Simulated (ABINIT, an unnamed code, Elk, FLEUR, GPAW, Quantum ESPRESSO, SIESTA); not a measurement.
# Code comparison for AlFe3C (Pm-3m, 5 atoms in the cell)

Self-consistent single point.

```yaml
crystal:
  lattice:
    - [3.78978, 0.00000, 0.00000]
    - [0.00000, 3.78978, 0.00000]
    - [0.00000, 0.00000, 3.78978]
  atoms:
    - { symbol: Al, position: [0.00000, 0.00000, 0.00000] }
    - { symbol: Fe, position: [0.00000, 0.50000, 0.50000], spin: 4.0 }
    - { symbol: Fe, position: [0.50000, 0.00000, 0.50000], spin: 4.0 }
    - { symbol: Fe, position: [0.50000, 0.50000, 0.00000], spin: 4.0 }
    - { symbol: C, position: [0.50000, 0.50000, 0.50000] }
```
(The spins are starting values, not results.)

All programs got the same cell, k-point mesh and kind of occupations, and the same starting moments, save Elk, which was started by magnetic fields on the Fe atoms instead (in the unnamed code's words: kpoints.mp_grid.grid = 7 7 7; magnetization.spin_polarized = true; scf.occupations.method = fermi_dirac; scf.occupations.width = 0.0073 Ry); potentials, basis and cutoffs are each program's usual ones.

| code | model | size of the net moment (μB/atom) | k-points | cutoff |
|---|---|---|---|---|
| SIESTA | LDA PW92, numerical atomic orbitals TZP, PseudoDojo LDA standard norm-conserving potentials (rewritten from UPF to PSML) | 0.58 | 172 | grid 350 Ry |
| ABINIT | LDA (PW92), norm-conserving pseudopotentials (PseudoDojo nc-sr-04 LDA standard) | 0.58 | 20 | 1225 eV |
| unnamed code | LDA (PW92), PAW files made with PBE | 0.51 | 20 | default |
| FLEUR | LDA (Perdew-Zunger), all-electron FLAPW (FLEUR), scalar-relativistic valence | 0.41 | 20 | Kmax 4.7 1/bohr |
| Elk | LDA (PW92), all-electron FP-LAPW, Elk's shipped species files, APW+lo basis with extra local orbitals | 0.48 | 20 | rgkmax 7.5 |
| GPAW | LDA (Perdew-Wang 92), GPAW PAW datasets LDA (gpaw-data 1.0.1) | 0.52 | 20 | 950 eV |
| Quantum ESPRESSO | LDA (PZ), GBRV 1.5 ultrasoft (LDA) pseudopotentials | 0.55 | 20 | 50 Ry |

The net moments differ, which can mean other magnetic states; other values may part for that reason too.

The spread over the programs that give each value: size of the net moment within 0.17 μB/atom.

The starting cell comes from a database of computed structures (which also holds hypothetical and non-ambient phases and stackings), without a prior relaxation at this level. On the unnamed code's run: The moments shrank to a small part of their start, a low-spin state that need not be the lowest. In the base run, with a pressure of about -21 GPa the cell is away from its equilibrium volume at this level.

### Question
Why do the programs differ, and what cannot be compared?

### Answer
Differences of this kind can come from the magnetic state in which each run settled, from the potentials, where these differ, and from what each basis and cutoff leave unconverged. The valence holds different numbers of electrons (SIESTA 55, ABINIT 55, the unnamed code 55, FLEUR 55, GPAW 31, Quantum ESPRESSO 55). The zero of total energies and Fermi levels follows the potentials and each program's conventions, so they are not compared here. SIESTA uses small atom-centred bases, whose incompleteness enters pressures, forces and empty levels differently from a plane-wave cutoff. FLEUR and Elk treat all electrons, but the usual bases taken here (sphere radii, linearisation, local orbitals, empty states) were not tested for convergence, so the values are no reference for the others. The unnamed code's smearing width was typed in Ry to four decimals, so it matches the others to a few per cent. The same LDA comes in different parametrisations, which differ slightly. Site moments depend on each program's spheres or projections; the total moment of the cell does not. The programs reduce the same mesh by symmetry to different extents, which changes the work and not the result.

Keys are those of the unnamed code.
